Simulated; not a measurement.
```
CELL_PARAMETERS angstrom
      4.67821     0.00000     0.00000
     -2.33911     4.05145     0.00000
      0.00000     0.00000    22.94898
ATOMIC_POSITIONS crystal
  Cd 0.00000 0.00000 0.99999
  Te 0.00000 0.00000 0.12513
  Cd 0.66667 0.33333 0.16680
  Te 0.66667 0.33333 0.29164
  Cd 0.33333 0.66667 0.33329
  Te 0.33333 0.66667 0.45815
  Cd 0.00000 0.00000 0.49999
  Te 0.00000 0.00000 0.62513
  Cd 0.33333 0.66667 0.66680
  Te 0.33333 0.66667 0.79164
  Cd 0.66667 0.33333 0.83329
  Te 0.66667 0.33333 0.95815
```

Levels used, each named beside its values: PBE (plane waves to 420 eV, PAW); HSE06 (plane waves to 420 eV, PAW). Geometries and values that name no level are of the first. No spin–orbit coupling; with elements this heavy it can move edges by tenths of an eV. Its k-point mesh 9×9×2, Fermi–Dirac width 0.01 eV. HSE06 ran on meshes of its own (6×6×1); its edges and gaps are taken over the mesh and over extra points off it, mostly where PBE has its edges.

Which polytype is this, and how does it compare with the cubic form?

CdTe 6H (hcchcc), stacking ACBABC, hexagonality 33 %, space group P6_3mc (a stacking that need not occur in nature); +1.3 meV/atom against 3C, layer spacing over a = 0.8176 (ideal 0.8165), HSE06 gap 1.43 eV.
